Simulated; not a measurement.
```
CELL_PARAMETERS angstrom
      3.99084     4.00795     0.02401
     -3.96480     3.98170     0.00116
      0.02294     0.02552     7.97541
ATOMIC_POSITIONS crystal
  Na 0.02459 0.00416 0.01249
  K  0.00142 0.00177 0.50290
  Na 0.52915 0.50574 0.01298
  Na 0.52808 0.50323 0.51528
  Ta 0.51239 0.00248 0.25161
  Ta 0.50832 0.00237 0.75479
  Nb 0.01383 0.50369 0.25784
  Nb 0.01093 0.50416 0.76203
  O  0.48796 0.96291 0.99596
  O  0.48837 0.04048 0.49496
  O  0.98056 0.54548 0.99540
  O  0.99019 0.47585 0.49365
  O  0.22370 0.76802 0.25401
  O  0.25486 0.73292 0.72865
  O  0.76029 0.23087 0.22194
  O  0.72246 0.26530 0.76231
  O  0.25684 0.26748 0.22282
  O  0.21976 0.23266 0.76928
  O  0.71698 0.72803 0.26391
  O  0.74574 0.75790 0.72866
```

Calculation: PBE (plane waves to 420 eV, PAW). Spin–orbit coupling is left out; the runs are not spin-polarised; PBE gaps are too small against experiment. Its k-point mesh 4×4×3, Fermi–Dirac width 0.01 eV.

### Question
Give the composition and order of this alloy cell, and its volume, the distances from Na and K to their neighbours, and its gap.

### Answer
A 20-atom cell of (K,Na)(Nb,Ta)O3 started in the perovskite structure, site fractions K 0.250, Na 0.750, Nb 0.500, Ta 0.500, short-range order -0.33 among the nearest mixed sites (0 is random, a negative value favours unlike neighbours), space group P1 at the end.
volume per atom: 12.67 Å³
Na–O bonds (within 1.22 times the sum of covalent radii): 2.603 Å on average, from 2.552 to 2.640 (18)
Na–Ta distances between neighbouring cations, not bonds (within 1.22 times the sum of covalent radii): 3.450 Å on average, from 3.367 to 3.585 (12)
Na–Nb distances between neighbouring cations, not bonds (within 1.22 times the sum of covalent radii): 3.453 Å on average, from 3.367 to 3.575 (12)
K–O bonds (within 1.22 times the sum of covalent radii): 2.842 Å on average, from 2.665 to 3.044 (12)
PBE gap over the mesh and listed points off it: 2.51 eV
